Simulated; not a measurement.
K, response to strain

Base system: K in the bcc (W type) structure (space group Im-3m, No. 229; a = 5.215 Å; cell relaxed with 0.05 eV smearing). Axes: x, y, z lie along the cube axes.

Strains are applied along z with the cell's x and y lengths held fixed. All rows use 0.1 eV smearing, at which the base keeps a pressure of about 0.01 GPa. The energy minimum therefore lies at a slight stretch, and much of the difference between compression and stretching at equal strain comes from this leftover pressure.

The values are results of PBEsol, without spin-orbit coupling, not measurements.

Notes on the quantities. pressure: mean of the normal stresses, compression positive; energy relative to the base: free energy F.

```csv
variant,pressure,energy relative to the base,volume per atom
base,0.0 GPa,0 meV/atom,70.90 Å³
uniaxial strain ε_zz = −2.50 %,0.1 GPa,+0.7 meV/atom,69.13 Å³
uniaxial strain ε_zz = −1.50 %,0.1 GPa,+0.3 meV/atom,69.83 Å³
uniaxial strain ε_zz = −1.00 %,0.0 GPa,+0.1 meV/atom,70.19 Å³
uniaxial strain ε_zz = −0.50 %,0.0 GPa,0.0 meV/atom,70.54 Å³
uniaxial strain ε_zz = +0.50 %,0.0 GPa,0.0 meV/atom,71.25 Å³
uniaxial strain ε_zz = +1.00 %,0.0 GPa,0.0 meV/atom,71.61 Å³
uniaxial strain ε_zz = +1.50 %,0.0 GPa,+0.1 meV/atom,71.96 Å³
uniaxial strain ε_zz = +2.50 %,-0.1 GPa,+0.4 meV/atom,72.67 Å³
uniaxial strain ε_zz = +3.00 %,-0.1 GPa,+0.6 meV/atom,73.03 Å³
```

Whether these cells are dynamically stable was not tested.
